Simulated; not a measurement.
ZnS, response to strain

Base system: ZnS in the zinc blende structure (space group F-43m, No. 216).

```
CELL_PARAMETERS angstrom
      0.00000     2.67832     2.67832
      2.67832     0.00000     2.67832
      2.67832     2.67832     0.00000
ATOMIC_POSITIONS crystal
  Zn 0.00000 0.00000 0.00000
  S  0.25000 0.25000 0.25000
```

Strains are applied to the cell and any free atomic positions relax.

Level of theory: PBEsol, PAW, 420 eV (scalar-relativistic without spin-orbit coupling).

```
isotropic strain (%)  band gap (eV)
--------------------  -------------
-3                             2.49
-2.5                           2.42
-2                             2.35
-0.5                              ?
0                              2.09
0.5                            2.02
1.5                            1.90
2                              1.83
3                              1.71
```

Task: Fit E_g = E₀ + Dε (ε in %) to the rows shown and predict the withheld row.

Result: Least squares on the printed values gives E₀ = 2.09 eV, D = -130 meV per % of strain (largest residual 0.01 eV); this predicts 2.16 eV, and the run gives 2.15 eV, in agreement.

No phonon test of stability was made.
